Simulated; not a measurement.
Band offsets of AgBr less AgCl at a (110) junction, both in the rock salt type on the lattice of AgBr, plain interfaces, from a 7/7 superlattice relaxed at PBE. Every level ran on that geometry; hybrids on coarser meshes.

Levels used, each named beside its values: PBE (plane waves to 420 eV, PAW); HSE06 (plane waves to 420 eV, PAW). Geometries and values that name no level are of the first. No spin–orbit coupling; PBE gaps are too small against experiment. Its k-point mesh 6×4×1, Fermi–Dirac width 0.01 eV. HSE06 ran on meshes of its own (5×4×5, 4×3×1); its edges and gaps are taken over the mesh and over extra points off it, among them L, where the valence band has its top. PBE's bulk edges are those on an 8×5×8 mesh, which misses L, so small differences between the valence offsets of PBE and HSE06 can come from the meshes.

```json
[
 {"level": "PBE", "valence offset (eV)": "-0.01", "conduction offset (eV)": "-0.03", "alignment": "–"},
 {"level": "HSE06 edges, PBE line-up", "valence offset (eV)": "…", "conduction offset (eV)": "…", "alignment": "–"},
 {"level": "HSE06", "valence offset (eV)": "…", "conduction offset (eV)": "…", "alignment": "–"}
]
```

Question: Fill in the missing entries.

Answer: 
- HSE06 edges, PBE line-up, valence offset (eV): +0.08
- HSE06 edges, PBE line-up, conduction offset (eV): -0.07
- HSE06, valence offset (eV): +0.11
- HSE06, conduction offset (eV): -0.05

Against the last row, PBE's valence offset differs by -0.12 eV and its conduction offset by +0.02 eV (PBE less that row).
